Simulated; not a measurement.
A (6,0) germanium nanotube, off equilibrium:

```xyz
24
Lattice="19.5000 0.0000 0.0000 0.0000 19.5000 0.0000 0.0000 0.0000 7.0148" Properties=species:S:1:pos:R:3 pbc="T T T"
Ge    13.2775     9.7500     4.6765
Ge    13.3938    11.8537     5.8457
Ge    13.9575     9.7500     2.3383
Ge    11.5137    12.8049     4.6765
Ge     9.7500    13.9575     5.8457
Ge    12.8049    11.5137     1.1691
Ge    11.8537    13.3938     2.3383
Ge     7.9863    12.8049     4.6765
Ge     6.1062    11.8537     5.8457
Ge     9.7500    13.2775     1.1691
Ge     7.6463    13.3938     2.3383
Ge     6.2225     9.7500     4.6765
Ge     6.1062     7.6463     5.8457
Ge     6.6951    11.5137     1.1691
Ge     5.5425     9.7500     2.3383
Ge     7.9863     6.6951     4.6765
Ge     9.7500     5.5425     5.8457
Ge     6.6951     7.9863     1.1691
Ge     7.6463     6.1062     2.3383
Ge    11.5137     6.6951     4.6765
Ge    13.3938     7.6463     5.8457
Ge     9.7500     6.2225     1.1691
Ge    11.8537     6.1062     2.3383
Ge    12.8049     7.9863     1.1691
```

Level of theory: PBE (plane waves to 420 eV, PAW). Mesh 1×1×12. No spin polarisation. Isolated but for its images some 11 Å away. A hypothetical model, rolled from the flat sheet. Values not marked SOC lack spin–orbit coupling. Fermi–Dirac width 0.05 eV.

Problem. What forces act on the atoms (eV/Å, in the order given)?

Solution. 
```tsv
atom	Fx	Fy	Fz
Ge1	-0.227	0.000	-0.132
Ge2	0.395	0.228	0.132
Ge3	0.456	0.000	0.132
Ge4	-0.113	-0.196	-0.132
Ge5	0.000	0.456	0.132
Ge6	-0.196	-0.113	-0.132
Ge7	0.228	0.395	0.132
Ge8	0.113	-0.196	-0.132
Ge9	-0.395	0.228	0.132
Ge10	0.000	-0.227	-0.132
Ge11	-0.228	0.395	0.132
Ge12	0.227	0.000	-0.132
Ge13	-0.395	-0.228	0.132
Ge14	0.196	-0.113	-0.132
Ge15	-0.456	0.000	0.132
Ge16	0.113	0.196	-0.132
Ge17	0.000	-0.456	0.132
Ge18	0.196	0.113	-0.132
Ge19	-0.228	-0.395	0.132
Ge20	-0.113	0.196	-0.132
Ge21	0.395	-0.228	0.132
Ge22	0.000	0.227	-0.132
Ge23	0.228	-0.395	0.132
Ge24	-0.196	0.113	-0.132
```
